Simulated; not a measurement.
Adsorption energy and surface dipole of H on the 1x1 (10-10) surface of wurtzite GaN (cut with top plane Ga + N), one in a 1x1 cell, started at the site 'hollow Ga', worked from the runs' numbers; total energies count from the potentials' own zero.

Host crystal: wurtzite GaN, with a band gap (PBE, scalar-relativistic without spin-orbit coupling).

Level of theory: PBE (plane waves to 420 eV, PAW).

Set-up: 17 atoms, 9.3 Å thick at the start under the adsorbate (thin: gaps and levels are the slab's own); mesh 6x4x1; 0.01 eV smearing; dipole correction on; 8 atoms held, the rest relaxed; no symmetry held; spin-polarised, ending with about 0.9 μB a cell; orders that need a larger cell were not tried, no spin-orbit, no U, no dispersion correction. At the end it is bonded to N. In PBE it is, or lies within 0.03 eV of, the lowest of the starts that converged.

| quantity | value |
|---|---|
| slab with the adsorbate | -33356.437 eV |
| clean slab, same cell and mesh | -33340.068 eV |
| reference, ½ H2(g) | -15.872 eV |
| area of the cell | 16.87 Å² |
| change of the step from the bottom to the top vacuum level | -0.429 eV |

Problem. What is the adsorption energy against this reference?

Solution. E(slab + adsorbate) − E(slab) − E(reference) = -0.50 eV, so in this state the adsorbate is more stable than in the reference, at a coverage of 5.93 a nm².

Problem. What dipole does adsorption add to the slab along the outward normal (Helmholtz relation, ε₀ = 0.005526 e/(V·Å))?

Solution. p = −ε₀·A·ΔV = 0.040 e·Å = 0.19 D; its positive end points to the vacuum, which lowers the vacuum level.
